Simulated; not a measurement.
Levels about the gap of amorphous In24O39Al2 (65 atoms in a cell of 907 Å³, 6.29 g/cm³; zone centre alone, so wide bands show as single levels with stretches between that a denser mesh fills), at the geometry that PBE relaxed, where it gives 0.8 GPa on a denser mesh. The participation number counts the atoms over which a state spreads; weights are charges in smoothed Voronoi cells. The levels come from a single point, so bond lengths are those of that geometry. Method of the levels: PBE, scalar-relativistic without spin-orbit coupling. Sampling: the zone centre alone; Fermi-Dirac width 0.02 eV; no spin polarisation. At PBE the levels at the filled edge of the gap are localised (band-tail or defect states).

It comes from a melt-quench run on a machine-learned potential (CHGNet), relaxed afterwards by DFT. O atoms were pushed apart under 1.9 Å during the dynamics, to hinder bonds among them. The hot cell started wider than the set density and was brought back towards it in steps. It is the lowest in DFT energy of 2 quenches. It is a model cell: composition and starting density were chosen by hand, and all elements were melted together. No dispersion term was used. Its density started from a set value of 6.29 and ended at 6.29 g/cm³. Cooling (nominally 330 K/ps over its main leg) ran many orders faster than in experiment, which tends to leave more defects and strain. Values belong to this one cell and scatter from quench to quench. The volume was held where the preparation left it, at a PBE pressure of 0.8 GPa. Stress components on the final sampling reach 1.9 GPa.

```json
[
 {"E - E(highest filled), eV": "-0.30", "filling": "filled", "participation number": "17.8", "largest on": "O, 4 neighbours", "weight O": "0.94", "weight In": "0.05", "weight Al": "0.00"},
 {"E - E(highest filled), eV": "-0.26", "filling": "filled", "participation number": "14.2", "largest on": "O, 3 neighbours", "weight O": "0.95", "weight In": "0.05", "weight Al": "0.00"},
 {"E - E(highest filled), eV": "-0.19", "filling": "filled", "participation number": "12.5", "largest on": "O, 4 neighbours", "weight O": "0.94", "weight In": "0.05", "weight Al": "0.00"},
 {"E - E(highest filled), eV": "-0.18", "filling": "filled", "participation number": "19.6", "largest on": "O, 3 neighbours", "weight O": "0.93", "weight In": "0.07", "weight Al": "0.00"},
 {"E - E(highest filled), eV": "-0.14", "filling": "filled", "participation number": "6.7", "largest on": "O, 3 neighbours", "weight O": "0.95", "weight In": "0.05", "weight Al": "0.00"},
 {"E - E(highest filled), eV": "-0.01", "filling": "filled", "participation number": "5.0", "largest on": "O, 3 neighbours", "weight O": "0.95", "weight In": "0.04", "weight Al": "0.00"},
 {"E - E(highest filled), eV": "0.00", "filling": "filled", "participation number": "5.6", "largest on": "O, 3 neighbours", "weight O": "0.95", "weight In": "0.04", "weight Al": "0.00"},
 {"E - E(highest filled), eV": "0.47", "filling": "empty", "participation number": "59.6", "largest on": "O, 3 neighbours", "weight O": "0.56", "weight In": "0.43", "weight Al": "0.01"},
 {"E - E(highest filled), eV": "3.17", "filling": "empty", "participation number": "16.4", "largest on": "In, 5 neighbours", "weight O": "0.58", "weight In": "0.41", "weight Al": "0.00"},
 {"E - E(highest filled), eV": "3.33", "filling": "empty", "participation number": "29.4", "largest on": "In, 5 neighbours", "weight O": "0.60", "weight In": "0.39", "weight Al": "0.00"},
 {"E - E(highest filled), eV": "3.45", "filling": "empty", "participation number": "43.0", "largest on": "In, 5 neighbours", "weight O": "0.63", "weight In": "0.37", "weight Al": "0.00"},
 {"E - E(highest filled), eV": "3.61", "filling": "empty", "participation number": "32.4", "largest on": "In, 5 neighbours", "weight O": "0.60", "weight In": "0.40", "weight Al": "0.00"},
 {"E - E(highest filled), eV": "3.68", "filling": "empty", "participation number": "33.9", "largest on": "In, 6 neighbours", "weight O": "0.61", "weight In": "0.38", "weight Al": "0.01"},
 {"E - E(highest filled), eV": "3.84", "filling": "empty", "participation number": "38.1", "largest on": "In, 5 neighbours", "weight O": "0.61", "weight In": "0.38", "weight Al": "0.01"}
]
```

Most localised among these is the filled level at -0.01 eV, on a O atom, which has 3 neighbours (In 2.12 Å, In 2.20 Å, In 2.21 Å).
